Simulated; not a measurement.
## TiC: response to strain

The parent structure is TiC in the rock salt structure (space group Fm-3m, No. 225; relaxed with 0.1 eV smearing).

```
TiC
1.0
    0.00000     2.16652     2.16652
    2.16652     0.00000     2.16652
    2.16652     2.16652     0.00000
C Ti
1 1
Direct
  0.00000   0.00000   0.00000
  0.50000   0.50000   0.50000
```

Cartesian axes are those of the cell as printed.

Strains are applied to the cell and any free atomic positions relax; under biaxial strain the out-of-plane vector relaxes too.

The values are results of PBE (PAW; 420 eV plane waves; no spin-orbit coupling), not measurements.

Candidates:
(a) biaxial strain +4.00 %, plane normal [001], relaxed out of plane
(b) isotropic strain −0.80 %
(c) strain tensor (xx, yy, zz, yz, xz, xy) = (−1.50, −0.19, +0.27, +0.28, −0.88, +1.38) %

Notes on the quantities. energy relative to the base: free energy F.

### Question
Order them by energy relative to the base, highest first.

### Answer
(a) biaxial strain +4.00 %, plane normal [001], relaxed out of plane (+51 meV/atom), (c) strain tensor (xx, yy, zz, yz, xz, xy) = (−1.50, −0.19, +0.27, +0.28, −0.88, +1.38) % (+9.9 meV/atom), (b) isotropic strain −0.80 % (+4.7 meV/atom)

Stability against distortions was not tested. The final runs are not spin-polarised.
